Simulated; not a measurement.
Start of a relaxation of (Zr,Ti)O2 alloy cell Ti5Zr3O16 (built as polar orthorhombic Pca2_1, then pre-relaxed with a machine-learned potential, which took it to a nearly non-polar, α-PbO2-like arrangement with sixfold metals):

```
CELL_PARAMETERS angstrom
      5.67938    -0.00386     0.00012
     -0.01177     9.55416     0.02254
     -0.00173     0.02269    10.13807
ATOMIC_POSITIONS crystal
  Ti 0.57020 0.38150 0.16105
  Ti 0.56457 0.37200 0.63174
  Ti 0.57183 0.87780 0.14025
  Zr 0.56980 0.88354 0.65522
  Ti 0.92981 0.37248 0.39905
  Zr 0.91096 0.36664 0.89309
  Zr 0.92985 0.87405 0.39366
  Ti 0.93874 0.87610 0.90413
  Ti 0.43265 0.12514 0.39360
  Ti 0.42918 0.13073 0.89584
  Ti 0.42650 0.63146 0.39159
  Zr 0.43448 0.61902 0.90358
  Zr 0.07209 0.12891 0.14814
  Ti 0.08361 0.12491 0.64673
  Ti 0.06260 0.61889 0.15090
  Zr 0.06202 0.62198 0.64779
  O  0.85101 0.49915 0.06507
  O  0.85300 0.47517 0.55606
  O  0.86589 0.97917 0.06368
  O  0.87802 0.99176 0.56913
  O  0.61649 0.49206 0.31387
  O  0.63678 0.48070 0.79508
  O  0.63697 0.99658 0.30824
  O  0.63492 0.99797 0.82533
  O  0.15688 0.01664 0.31557
  O  0.13501 0.00703 0.81046
  O  0.11723 0.51575 0.31503
  O  0.14094 0.50868 0.81615
  O  0.37588 0.00813 0.06169
  O  0.36324 0.02367 0.55398
  O  0.35440 0.50373 0.07562
  O  0.36800 0.50348 0.55884
  O  0.37460 0.24470 0.23440
  O  0.37638 0.23474 0.72997
  O  0.37665 0.74096 0.23410
  O  0.35493 0.73669 0.73477
  O  0.14857 0.23119 0.97384
  O  0.12468 0.24179 0.47771
  O  0.12652 0.73883 0.98704
  O  0.15871 0.73685 0.48079
  O  0.62391 0.25818 0.98861
  O  0.62591 0.26002 0.47523
  O  0.63648 0.77210 0.98703
  O  0.63935 0.75087 0.48283
  O  0.85929 0.27682 0.23411
  O  0.87437 0.25058 0.71906
  O  0.86989 0.75512 0.22516
  O  0.85622 0.76576 0.74723
```

Computed with PBE (plane waves to 420 eV, PAW). Scalar-relativistic, without spin–orbit coupling; the runs are not spin-polarised. Its k-point mesh 4×2×2, Fermi–Dirac width 0.01 eV.

Held fixed: nothing of the cell; free forces relaxed under 0.03 eV/Å.

Problem. What does it relax into, and how much energy is released?

Solution. The energy falls by 0.109 eV, and the end has space group P1.

```
CELL_PARAMETERS angstrom
      5.67198    -0.01224     0.02015
     -0.02582     9.50065     0.02279
      0.03399     0.02295    10.11011
ATOMIC_POSITIONS crystal
  Ti 0.56808 0.38354 0.16195
  Ti 0.56249 0.37172 0.63193
  Ti 0.56890 0.87708 0.13981
  Zr 0.56681 0.88520 0.65710
  Ti 0.93347 0.37290 0.39884
  Zr 0.91438 0.36524 0.89331
  Zr 0.93270 0.87286 0.39371
  Ti 0.94149 0.87616 0.90403
  Ti 0.43720 0.12379 0.39183
  Ti 0.42998 0.13105 0.89762
  Ti 0.42594 0.63349 0.39455
  Zr 0.43851 0.61828 0.90100
  Zr 0.06874 0.12890 0.15005
  Ti 0.08089 0.12497 0.64468
  Ti 0.06010 0.61934 0.14922
  Zr 0.05890 0.62055 0.65087
  O  0.85057 0.49769 0.06333
  O  0.85307 0.47599 0.55468
  O  0.86654 0.97998 0.06190
  O  0.87602 0.99136 0.56779
  O  0.61422 0.49346 0.31302
  O  0.64288 0.48153 0.79446
  O  0.64216 0.99591 0.30728
  O  0.63543 0.99914 0.82432
  O  0.15747 0.01561 0.31459
  O  0.13759 0.00634 0.80880
  O  0.11788 0.51438 0.31257
  O  0.14459 0.50705 0.81599
  O  0.37511 0.00901 0.06138
  O  0.36559 0.02260 0.55238
  O  0.35676 0.50543 0.07366
  O  0.36666 0.50430 0.55862
  O  0.37157 0.24446 0.23468
  O  0.37662 0.23659 0.73043
  O  0.37534 0.74261 0.23645
  O  0.35414 0.73594 0.73516
  O  0.14633 0.23090 0.97680
  O  0.12557 0.24175 0.47955
  O  0.12808 0.73817 0.98710
  O  0.15224 0.73434 0.48303
  O  0.62419 0.25848 0.98731
  O  0.62642 0.25955 0.47611
  O  0.63548 0.77108 0.98810
  O  0.63684 0.75410 0.48306
  O  0.85682 0.27648 0.23476
  O  0.87519 0.24953 0.72119
  O  0.86960 0.75500 0.22599
  O  0.85449 0.76619 0.74700
```
